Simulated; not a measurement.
Base system: PbI$_{2}$ in the CdI2 type structure (space group P-3m1, No. 164; a = 4.560 Å, c = 7.054 Å).

Levels (PAW): r2SCAN+rVV10 (500 eV, no spin-orbit coupling); HSE06 (420 eV, no spin-orbit coupling).

Its gap is 2.58 eV with r2SCAN+rVV10 and 2.93 eV with HSE06.

Perturbation: a hydrostatic pressure of 0.9 GPa.

With r2SCAN+rVV10 the gap becomes 2.48 eV.

If the HSE06 correction stayed the same, what would the HSE06 gap be, and what does the HSE06 run give?

A rigid correction of +0.35 eV gives 2.83 eV. The HSE06 run gives 2.81 eV, so the two effects roughly add.

Single points use the geometry relaxed with r2SCAN+rVV10. HSE06 was sampled on its mesh, a few special points and the semilocal edge points, so its gap is an upper bound. Spin-orbit coupling, missing from the scalar runs, can matter with I and Pb. Load acts through the strain it causes; cell and atoms are relaxed under it. Whether these cells are dynamically stable was not tested.
